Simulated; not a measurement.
The parent structure is VO$_{2}$ in the rutile structure (space group P4_2/mnm, No. 136; a = 4.5841 Å, c = 2.8389 Å; ferromagnetic).

Method: PBE, PAW, 420 eV (spin-orbit coupling left out), earlier PAW set.

For the base:

```
Property                              Result
-----------------------------  -------------
Shortest interatomic distance        1.922 Å
Largest site moment                  0.83 μB
Magnetic state                 ferromagnetic
```

One thing is altered: full substitution O → Se, then cell and atoms are relaxed.

Tabulated Pauling electronegativity and covalent radius: O 3.44, 0.66 Å; Se 2.55, 1.20 Å.

Q: Estimate the effect on the shortest interatomic distance.

A: The shortest interatomic distance grows by 0.5283 Å, from 1.922 Å to 2.451 Å.

Q: What happens to the largest site moment?

A: The largest site moment rises by 0.20 μB, from 0.83 μB to 1.03 μB.

Q: How does this affect the magnetic state?

A: The magnetic state stays ferromagnetic.

Other magnetic orders, which the real material may have, were not ruled out. No phonon test of stability was made. As relaxed here, VSe2 is a hypothetical phase, not in the database extracts checked. No Hubbard U is applied, and correlation can decide whether such a compound is a metal.
